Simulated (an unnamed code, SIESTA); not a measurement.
An unnamed-code input for a self-consistent single point of SrTaO3 (Pm-3m, 5 atoms in the cell) (DFT, PBEsol with spin-orbit coupling, plane waves, PAW files made with PBE):

Unnamed-code input:
```yaml
# SrTaO3
crystal:
  lattice:
    - [4.144557, 0.000000, 0.000000]
    - [0.000000, 4.144557, 0.000000]
    - [0.000000, 0.000000, 4.144557]
  atoms:
    - { symbol: Sr, position: [0.000000, 0.000000, 0.000000] }
    - { symbol: Ta, position: [0.500000, 0.500000, 0.500000] }
    - { symbol: O, position: [0.500000, 0.500000, 0.000000] }
    - { symbol: O, position: [0.000000, 0.500000, 0.500000] }
    - { symbol: O, position: [0.500000, 0.000000, 0.500000] }
kpoints:
  mp_grid:
    grid: [6, 6, 6]
hamiltonian:
  xc: pbesol
  pseudopotentials:
    paw: { folder: ./paw }
    kind: paw_fr
magnetization:
  noncollinear: true
  spin_orbit: true
scf:
  occupations:
    method: gaussian
    width: 0.0037 Ry
output:
  forces: true
  eigenvalues: true
  stress: true
```

Translate this input to SIESTA.

One input that does it (others would too):

```
# files in the folder: Sr.psml Ta.psml O.psml (PseudoDojo PBEsol fully relativistic)
SystemName  SrTaO3
SystemLabel SrTaO3

NumberOfAtoms                5
NumberOfSpecies              3
%block ChemicalSpeciesLabel
  1 38 Sr
  2 73 Ta
  3 8 O
%endblock ChemicalSpeciesLabel
LatticeConstant              1.0 Ang
%block LatticeVectors
     4.144557000    0.000000000    0.000000000
     0.000000000    4.144557000    0.000000000
     0.000000000    0.000000000    4.144557000
%endblock LatticeVectors
AtomicCoordinatesFormat      Ang
%block AtomicCoordinatesAndAtomicSpecies
     0.000000000    0.000000000    0.000000000  1
     2.072278500    2.072278500    2.072278500  2
     2.072278500    2.072278500    0.000000000  3
     0.000000000    2.072278500    2.072278500  3
     2.072278500    0.000000000    2.072278500  3
%endblock AtomicCoordinatesAndAtomicSpecies

XC.functional                GGA
XC.authors                   PBEsol
PAO.BasisSize                DZP
PAO.EnergyShift              0.01 Ry
MeshCutoff                   400 Ry
%block kgrid.MonkhorstPack
    6   0   0  0.0
    0   6   0  0.0
    0   0   6  0.0
%endblock kgrid.MonkhorstPack
OccupationFunction           MP
OccupationMPOrder            0
ElectronicTemperature        50.0 meV
Spin                         spin-orbit
%block DM.InitSpin
  1 0.00 0.00 0.00
  2 0.00 0.00 0.00
  3 0.00 0.00 0.00
  4 0.00 0.00 0.00
  5 0.00 0.00 0.00
%endblock DM.InitSpin

MaxSCFIterations             150
SCF.Mixer.Method             Pulay
SCF.Mixer.Weight             0.2
SCF.Mixer.History            8
SCF.DM.Tolerance             1.0E-04
Diag.ParallelOverK           true
WriteForces                  true
```

Basis, cutoffs, solver keys and any potentials are the target program's own. This input uses DFT, GGA PBEsol with spin-orbit coupling, numerical atomic orbitals DZP, PseudoDojo PBEsol fully relativistic norm-conserving potentials (rewritten from UPF to PSML). The width in Ry is rounded to four decimals. Both were run in the non-magnetic state: without starting moments the unnamed code holds the magnetisation at zero, and SIESTA starts from zero moments and stays there. Neither run tests whether a magnetic state lies lower.

On the unnamed code: the starting cell comes from a database of computed structures (which also holds hypothetical and non-ambient phases and stackings), without a prior relaxation at this level. Its lattice was rescaled by a random factor within 2.5 % of one. With a pressure of about -15 GPa the cell is away from its equilibrium volume at this level.

On SIESTA: the starting cell comes from a database of computed structures (which also holds hypothetical and non-ambient phases and stackings), without a prior relaxation at this level. Its lattice was rescaled by a random factor within 2.5 % of one. Values carry the incompleteness of an atom-centred basis. With a pressure of about -16 GPa the cell is away from its equilibrium volume at this level.
